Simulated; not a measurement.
# HfB2: energy against strain

HfB2 (AlB2 type, P6/mmm, 9.959 Å³/atom at rest, c along z) under a strain ε along a direction in the basal plane (axis x), the other axes held. PBE in a plane-wave DFT program (PAW, default set), 420 eV, 21×21×17 Γ-centred mesh, Fermi-Dirac smearing 0.10 eV; ions are relaxed within the symmetry of each cell.

Here s stands for strain and y for E less E0.

```csv
strain (%),E less E0 (meV/atom)
-1.50,4.29
-1.00,1.88
-0.50,0.46
0.00,0.00
0.50,0.47
1.00,1.83
1.50,4.07
3.00,?
```

Fit y against s with a parabola, and predict the withheld value at s = 3.00.

Least squares gives y = 0.000 - 0.0536·s + 1.8576·s². Residuals (row less fit): 0.030, -0.031, -0.031, 0.000, 0.032, 0.026, -0.029; standard error 0.037 (degrees of freedom: 4). Twice the quadratic coefficient over the volume, 2 × 1.8576 meV × 10⁴ × 0.1602 / 9.959 Å³, is the elastic constant C11 = 598 ± 5 GPa. At the withheld row, y = 0.000 - 0.0536 × 3.0 + 1.8576 × 3.0² = 16.558 meV/atom. The calculation gives 15.68 meV/atom, 0.878 meV/atom below the prediction (5.6 % of the range of y in the table). The row lies outside the fitted rows, so this is an extrapolation. From the scatter of the fitted rows alone, a prediction at this place has a standard error of 0.141 meV/atom, so the miss is 6.2 times that.

One order more, fitted to all 13 runs of the series, follows each within 0.01, so the miss is the next term of a smooth law. In a metal these values are sensitive to mesh and smearing; energies are taken to zero smearing, stresses follow the free energy. Rows are the converged runs of the series near zero and its far end; series whose fitted rows scatter by over a few per cent of the range, as at a crossing or softening among them, aren't shown in this form. Most that stay on the fit to the last digits aren't either.
